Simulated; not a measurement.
The parent structure is GaSe in the beta-GaS type structure (space group P6_3/mmc, No. 194; a = 3.7690 Å, c = 15.9597 Å; layered, stacked along the Cartesian z axis).

The change: the layers are restacked (one layer a cell, next layer shifted by a/√3 one way, start R3m; a/√3 is a third of the long diagonal of a hexagonal layer's cell, and shifts in brackets are in units of the in-plane vectors) and relaxed.

Levels (PAW): PBE-D3(BJ) (420 eV, scalar-relativistic without spin-orbit coupling); r2SCAN (500 eV, without spin-orbit coupling); HSE06 (420 eV, no spin-orbit coupling); PBE+SOC (420 eV, with spin-orbit coupling).

One geometry, relaxed with PBE-D3(BJ), under each level:

| level | band gap | electron mass | hole mass |
|---|---|---|---|
| PBE-D3(BJ) | 0.81 eV | – | – |
| r2SCAN | ___ | ___ | ___ |
| HSE06 | 1.67 eV | – | – |
| PBE+SOC | 0.78 eV | 0.090 mₑ along k, 0.12 mₑ across (at T) | 0.078 mₑ along k, 0.99 mₑ across (at T) |

Task: Give the withheld r2SCAN results.

Result: 
- r2SCAN, band gap: 1.30 eV
- r2SCAN, electron mass: 0.13 mₑ (at T)
- r2SCAN, hole mass: 0.10 mₑ along k, 1.3 mₑ across (at T)

Single points use the geometry relaxed with PBE-D3(BJ). The hybrid gap comes from the SCF mesh plus the semilocal run's edge points and a few special points and is an upper bound. The spin-orbit shifts are approximate. Effective masses come from finite differences of ±0.01 Å⁻¹. Along k means along the line from Γ to the band edge. No phonon test of stability was made.
